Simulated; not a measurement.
**Wurtzite BN (high-pressure phase): band gap by level of theory**

No measured value is used here.

```
level (code)                         value (eV)  cell (Å³/atom)
-----------------------------  ----------------  --------------
LDA                         (withheld)            5.85
PBE                    5.22 (indirect)            5.85
PBE-D3(BJ)                        5.20            5.88
r²SCAN                 5.77 (indirect)            5.85
B3LYP (VWN-RPA form)   7.28 (indirect)            5.85
PBE0                        (withheld)            5.85
Hartree–Fock          14.46 (indirect)            5.85
G0W0@HSE06             7.72 (indirect)            5.91
```

### Question
Complete the blanks.

### Answer

- LDA, value (eV): 4.99 (indirect)
- PBE0, value (eV): 7.31 (indirect)

Computed values are for a static lattice.  PBE-D3(BJ): the gap is read on the k mesh or supercell of the run alone and can be too large. G0W0@HSE06: GW on a hybrid start was not checked against another program. G0W0@HSE06: the correction to the complete basis was taken at k points off the band edges. Values are at a published cell, G0W0@HSE06 at another, slightly larger published cell, and PBE-D3(BJ) at the level's own relaxed cell. Cutoffs and k meshes differ between the levels. The program's density-functional and Hartree–Fock values are scalar-relativistic unless marked +SOC, with PAW data made under PBE.
